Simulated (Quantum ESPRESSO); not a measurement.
Quantum ESPRESSO run on B4C (R-3m, 15 atoms in the cell; an idealised ordered model of B12 icosahedra and C–C–C chains, whereas real boron carbide has mainly B11C icosahedra and C–B–C chains): self-consistent single point.

Level of theory: LDA (PZ), GBRV 1.5 ultrasoft (LDA) pseudopotentials (plane waves; Quantum ESPRESSO).

```yaml
crystal:
  lattice:
    - [2.81676, 1.62625, 4.02582]
    - [-2.81676, 1.62625, 4.02582]
    - [0.00000, -3.25251, 4.02582]
  atoms:
    - { symbol: B, position: [0.30862, 0.80644, 0.80644] }
    - { symbol: B, position: [0.69138, 0.19356, 0.19356] }
    - { symbol: B, position: [0.80644, 0.30862, 0.80644] }
    - { symbol: B, position: [0.19356, 0.69138, 0.19356] }
    - { symbol: B, position: [0.80644, 0.80644, 0.30862] }
    - { symbol: B, position: [0.19356, 0.19356, 0.69138] }
    - { symbol: B, position: [0.67011, 0.99406, 0.99406] }
    - { symbol: B, position: [0.32989, 0.00594, 0.00594] }
    - { symbol: B, position: [0.99406, 0.67011, 0.99406] }
    - { symbol: B, position: [0.00594, 0.32989, 0.00594] }
    - { symbol: B, position: [0.99406, 0.99406, 0.67011] }
    - { symbol: B, position: [0.00594, 0.00594, 0.32989] }
    - { symbol: C, position: [0.60986, 0.60986, 0.60986] }
    - { symbol: C, position: [0.39014, 0.39014, 0.39014] }
    - { symbol: C, position: [0.50000, 0.50000, 0.50000] }
```

Reference input (self-consistent single point, DFT, LDA (PZ), plane waves, GBRV 1.5 ultrasoft (LDA) pseudopotentials): ecutwfc = 40 Ry; ecutrho = 200 Ry; occupations = fixed; potentials = {B: b_lda_v1.4.uspp.F.UPF, C: c_lda_v1.2.uspp.F.UPF}; K_POINTS = automatic 5 5 5 0 0 0; nbnd = 32; conv_thr = 1e-08 Ry; mixing_beta = 0.7. This run's input differs from it in these lines:

```diff
@@ -41,3 +41,3 @@
 K_POINTS {automatic}
-5 5 5  0 0 0
+3 3 3  0 0 0
 CELL_PARAMETERS {angstrom}
```

Output (repeated stretches shortened):

```
     Self-consistent Calculation

     iteration #  1     ecut=    40.00 Ry     beta= 0.70

     total energy              =    -110.84829940 Ry
     estimated scf accuracy    <       1.40009489 Ry

     iteration #  2     ecut=    40.00 Ry     beta= 0.70

     total energy              =    -110.89984306 Ry
     estimated scf accuracy    <       0.98308146 Ry

     iteration #  3     ecut=    40.00 Ry     beta= 0.70

     total energy              =    -111.18184469 Ry
     estimated scf accuracy    <       0.20228414 Ry

   [... 5 blocks of this kind left out ...]

     iteration #  9     ecut=    40.00 Ry     beta= 0.70

     total energy              =    -111.21294993 Ry
     estimated scf accuracy    <       0.00000003 Ry

     iteration # 10     ecut=    40.00 Ry     beta= 0.70
     End of self-consistent calculation

     highest occupied, lowest unoccupied level (ev):     7.7784    9.4510

!    total energy              =    -111.21294994 Ry
     estimated scf accuracy    <          3.3E-09 Ry

     convergence has been achieved in  10 iterations

     Forces acting on atoms (cartesian axes, Ry/au):

     atom    1 type  1   force =    -0.00015038   -0.00008682   -0.00052496
     atom    2 type  1   force =     0.00015038    0.00008682    0.00052496
     atom    3 type  1   force =     0.00015038   -0.00008682   -0.00052496
     atom    4 type  1   force =    -0.00015038    0.00008682    0.00052496
     atom    5 type  1   force =     0.00000000    0.00017364   -0.00052496
     atom    6 type  1   force =     0.00000000   -0.00017364    0.00052496
   [... lines left out ...]

     Total force =     0.016251     Total SCF correction =     0.000065

          total   stress  (Ry/bohr**3)                   (kbar)     P=      -64.58
  -0.00044390   0.00000000  -0.00000000          -65.30        0.00       -0.00
   0.00000000  -0.00044390  -0.00000000            0.00      -65.30       -0.00
   0.00000000   0.00000000  -0.00042914            0.00        0.00      -63.13

   JOB DONE.
```

The run converged in 10 iterations. Against the reference run the free energy falls by 1.0 meV/atom, the pressure stays at -6.46 GPa, the largest force goes from 0.185 to 0.170 eV/Å and the gap on the mesh goes from 1.585 to 1.673 eV.

The starting cell comes from a database of computed structures (which also holds hypothetical and non-ambient phases and stackings), without a prior relaxation at this level. With a pressure of about -6 GPa the cell is away from its equilibrium volume at this level. Another mesh or the band path of this cell gives a smaller gap, so this value is not converged in the mesh.
